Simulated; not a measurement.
## In2O3 (model structure, started from the Al2S3 type, C2/c, No. 15, 10 atoms in the cell): properties by level of theory

From the same structure type, r²SCAN+rVV10 relaxed into a much denser structure (12.81 Å³/atom) than PBEsol (17.54) and r²SCAN (17.64). Its row is therefore for a different atomic arrangement, and its differences from the other rows are not those of the functional alone.

```tsv
level (code)	cohesive energy (eV/atom)	band gap (eV)
PBEsol	(withheld)	(withheld)
r²SCAN	(withheld)	1.74
r²SCAN+rVV10	4.60	(withheld)
```

Question: What belongs in the gaps?

Answer: 
- PBEsol, cohesive energy (eV/atom): 4.54
- PBEsol, band gap (eV): 1.24
- r²SCAN, cohesive energy (eV/atom): 4.25
- r²SCAN+rVV10, band gap (eV): 1.50

Computed values are for a static lattice. Spin–orbit coupling is included only where a level's name says +SOC; with heavier elements it mostly lowers gaps and can invert bands.  Each level is taken at its own relaxed cell. Cutoffs differ between the levels. The program's density-functional and Hartree–Fock values are scalar-relativistic unless marked +SOC, with PAW data made under PBE.

The program's density-functional and Hartree–Fock values are scalar-relativistic unless marked +SOC, with PAW data made under PBE.

Unless a cell is named, each level is at its own relaxed cell (PBEsol 17.54, r²SCAN 17.64, r²SCAN+rVV10 12.81 Å³/atom).

Free atoms are spin-polarised, in the lowest state found; at levels without +SOC their spin–orbit coupling is left out.

Computed values are for the static lattice.

A model structure was made by putting elements into a prototype or built by hand; it is no filed structure, need not be a known phase, and can be a saddle point held by its symmetry.
